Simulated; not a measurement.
## TlBr: response to strain

The parent structure is TlBr in the CsCl type structure (space group Pm-3m, No. 221).

```
CELL_PARAMETERS angstrom
      4.05322     0.00000     0.00000
      0.00000     4.05322     0.00000
      0.00000     0.00000     4.05322
ATOMIC_POSITIONS crystal
  Tl 0.00000 0.00000 0.00000
  Br 0.50000 0.50000 0.50000
```

Cartesian axes are those of the cell as printed.

Strains are applied to the cell and any free atomic positions relax; under biaxial strain the out-of-plane vector relaxes too.

All numbers come from PBE/PAW, spin-orbit coupling left out.

Notes on the quantities. in-plane stress: mean in-plane stress (compression positive).

| variant | gap character | in-plane stress | out-of-plane strain |
|---|---|---|---|
| biaxial strain −3.00 %, plane normal [001], relaxed out of plane | indirect, Z → X | +1.3 GPa | +2.16 % |
| biaxial strain −2.50 %, plane normal [001], relaxed out of plane | indirect, Z → X | +1.0 GPa | +1.77 % |
| biaxial strain −2.00 %, plane normal [001], relaxed out of plane | indirect, Z → X | +0.8 GPa | +1.39 % |
| biaxial strain −1.00 %, plane normal [001], relaxed out of plane | indirect, Z → X | +0.4 GPa | +0.66 % |
| biaxial strain −0.50 %, plane normal [001], relaxed out of plane | indirect, Z → X | +0.2 GPa | +0.31 % |
| biaxial strain +1.50 %, plane normal [001], relaxed out of plane | indirect, X → Z | -0.6 GPa | -0.94 % |
| biaxial strain +2.00 %, plane normal [001], relaxed out of plane | indirect, X → Z | -0.8 GPa | -1.21 % |
| biaxial strain +2.50 %, plane normal [001], relaxed out of plane | indirect, X → Z | -0.9 GPa | -1.47 % |
| biaxial strain +3.00 %, plane normal [001], relaxed out of plane | indirect, X → Z | -1.1 GPa | -1.72 % |

With Tl present, leaving out spin-orbit coupling can change the band edges. No phonon test of stability was made. Labels are those of the standard path for the cell's own space group.
